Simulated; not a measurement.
Step 1 of the relaxation of F interstitial in alpha quartz, charge 0: positions (Å) and forces (eV/Å). Method: PBE, PAW (plane waves to 420 eV). 2×2×2 Γ-centred k-points, spin-polarised from a moment of 1 μB. The relaxation began from the geometry relaxed at the charge before, with small random moves. Other starts of this defect can end lower.

```
73
Lattice="10.0423 0.0000 0.0000 -5.0211 8.6968 0.0000 0.0000 0.0000 11.0190" Properties=species:S:1:pos:R:3:forces:R:3 pbc="T T T"
Si    -1.2149     2.0807     1.8285    0.3779   -0.0825   -0.0060
Si     2.3659     0.0105     3.6664   -1.5908    0.5098    1.1926
Si     1.2766     2.3043    -0.0508   -0.3129   -0.0647   -0.0223
O     -0.9937     3.2396     2.9424   -0.0816   -0.0146   -0.0131
O      0.1887     1.7973     1.0430   -0.2392    0.0323    0.1597
O      1.4150     1.1928     4.3682    0.6336   -0.2735    0.3658
O      0.8633     3.7506     4.7844    1.0958   -1.5723    1.6233
O      3.2356     0.6875     2.5257    0.7823    0.3584   -0.8522
O      2.7075     2.5263     0.6561    0.3785   -0.0544    0.2907
Si    -1.3083     2.1932     7.2859    1.1364   -0.7274    1.6110
Si     2.3714     0.0348     9.1730   -0.0496   -0.1268    0.3406
Si     1.3172     2.3220     5.5624   -0.4030    0.6136   -1.8883
O     -1.0852     3.3237     8.4603   -0.2975   -0.3274   -0.4406
O      0.1426     1.8948     6.5900   -0.3221    0.1112    0.0355
O      1.3922     1.1650     9.8126    0.0531   -0.0177   -0.1624
O      0.7952     3.7146    10.3074    0.0588   -0.0783   -0.0415
O      3.3391     0.6989     8.0513    0.3461    0.2314   -0.0891
O      2.7136     2.5540     6.3389   -0.3507    0.2809   -0.5375
Si    -3.7891     6.4830     1.8400    0.0249    0.1067   -0.3197
Si    -0.1052     4.3742     3.6857   -0.3335    0.2465   -0.7520
Si    -1.2617     6.6635     0.0237   -0.2645    0.2417   -0.2288
O     -3.6683     7.6729     2.9348    0.0219   -0.1846   -0.0425
O     -2.3433     6.1769     1.1335   -0.1909   -0.0327    0.2064
O     -1.1051     5.4318     4.3922   -0.3002    0.2525    0.1809
O     -1.8551     7.9224     4.8308   -0.1028    0.2953   -0.2422
O      0.8203     5.1218     2.5695   -0.0031    0.2677   -0.0785
O      0.1616     6.9507     0.7323    0.2617    0.0470    0.1944
Si    -3.7331     6.4027     7.3906   -0.2866    0.3001   -0.0062
Si    -0.1323     4.4180     9.1717   -0.0160    0.4940    0.2100
Si    -1.3065     6.5816     5.5286    1.5005    0.2126   -0.5204
O     -3.5761     7.5937     8.4874   -0.0324   -0.1683   -0.1561
O     -2.3107     6.0909     6.6645   -0.7372   -0.4422    0.7690
O     -1.0998     5.5236     9.8945    0.1607   -0.2310   -0.1990
O     -1.7489     8.0612    10.3532    0.0439   -0.0723   -0.0033
O      0.8311     5.1276     8.0623   -0.1170   -0.2255    0.0508
O      0.1417     6.9567     6.2124   -0.1207   -0.3478    0.0670
Si     3.7537     2.0613     1.8304    0.5277   -0.7791   -1.3332
Si     7.5968    -0.1735     3.6943    1.3720   -0.6976   -1.3051
Si     6.2938     2.2822     0.0141   -0.5252    0.0699    0.6676
O      3.8946     3.2610     2.8485    0.9545    1.5727    1.5592
O      5.2184     1.7442     1.1376   -0.1186    0.1983   -0.2441
O      7.1424     0.7043     4.9149   -0.6237    1.3708    1.4348
O      6.2469     3.3694     4.3535    0.4960   -1.1656    0.9677
O      8.3576     0.7059     2.5427   -0.0369   -0.0105    0.1988
O      7.7127     2.5673     0.7531   -0.0910    0.0729   -0.1527
Si     3.8178     2.1326     7.4284    0.5015   -0.7869    0.0244
Si     7.4055     0.0807     9.1340   -0.3691   -0.6894    0.2365
Si     6.2237     2.0316     5.3855   -0.0871   -0.0510   -0.2062
O      3.8289     3.2698     8.5762    0.0726    0.0397    0.0603
O      5.3593     1.9931     6.8390   -0.4357    0.1901    0.0268
O      6.4428     1.1583     9.8768   -0.0014   -0.0300   -0.1932
O      5.7775     3.6802    10.3714   -0.0441   -0.0992   -0.0910
O      8.3659     0.7778     8.0490    0.1565    0.6667   -0.5288
O      7.6143     2.6865     6.2745   -0.7484    0.1098   -0.7074
Si     1.2530     6.5166     1.8532    0.0618    0.3301    0.4601
Si     5.0500     4.1576     3.6852   -1.9866    0.7945   -1.4605
Si     3.7623     6.6917    -0.0041    0.2939   -0.0829    0.1871
O      1.3690     7.7422     2.9737   -0.7234   -1.0628   -0.8935
O      2.6912     6.2625     1.1394   -0.1111    0.0802    0.1174
O      4.1570     4.9725     4.8007    0.6862   -1.3175   -0.6034
O      3.6341     7.4193     4.2597   -0.1864    0.3274    0.0565
O      5.7142     5.1480     2.5620   -0.1317   -0.2703    0.3112
O      5.2214     6.9620     0.6685   -0.1026   -0.0780    0.0644
Si     1.2764     6.4897     7.2965   -0.3139    0.3257   -0.2164
Si     4.8209     4.3631     9.2381    0.3009    0.4039    0.5831
Si     3.9070     6.3933     5.4793   -0.1160    0.6233    0.2050
O      1.4267     7.6681     8.4060    0.2242    0.2908    0.1669
O      2.6781     6.2371     6.5275   -0.0129    0.0200    0.0233
O      3.8729     5.4855     9.9339    0.0133   -0.1328   -0.1550
O      3.2995     8.0487    10.2717   -0.1004    0.2634   -0.1965
O      5.7827     5.0557     8.1252   -0.0014   -0.0952   -0.1361
O      5.2278     6.9107     6.2758    0.2323   -0.1115    0.2112
F      4.8625     1.3654     4.6153    0.2505    0.1523    0.1647
```

The cell's energy here lies 0.68 eV above the relaxed end, reached after 15 steps.
